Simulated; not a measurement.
Zinc-blende CdSe under load (space group F-43m, kept at a pressure where real CdSe turns to rock salt), the program with r2SCAN with spin-orbit coupling, rigid bands. Condition of this run: hydrostatic pressure 5 GPa (the target of the relaxation). Band gap 1.10 eV, N_c = 8.70e17 cm⁻³ and N_v = 2.69e19 cm⁻³ at 300 K, conductivity masses of 0.111 mₑ (electrons) and 0.698 mₑ (holes). Take k_BT = 0.02585 eV.

Problem. Find the intrinsic carrier density and the intrinsic Fermi level.

Solution. n_i = √(N_c N_v) exp(−E_g/2k_BT) = 4.84e18 × exp(−21.27) = 2.8e9 cm⁻³. The level lies (k_BT/2) ln(N_v/N_c) = 44 meV from mid-gap (positive towards the conduction band). Each 0.1 eV added to the gap lowers n_i by a factor of 6.9.

Problem. What thermal injection velocity √(2k_BT/πm) limits a ballistic channel?

Solution. 1.61e7 cm/s for electrons and 6.44e6 cm/s for holes, a ratio of √(m_h/m_e) = 2.51, for dilute carriers.

Problem. What built-in voltage has an abrupt junction with N_A = 1e17 and N_D = 1e17 cm⁻³, all dopants ionised?

Solution. V_bi = E_g/e − (k_BT/e) ln(N_c N_v/(N_A N_D)) = 1.10 − 0.02585 × 7.76 = 0.90 V, for the computed gap.

Rigid bands with the computed gap, which r2SCAN puts too low, so that the real n_i would be far smaller and V_bi larger; the injection velocities treat each carrier as one parabolic band; masses take one relaxation time for all states.
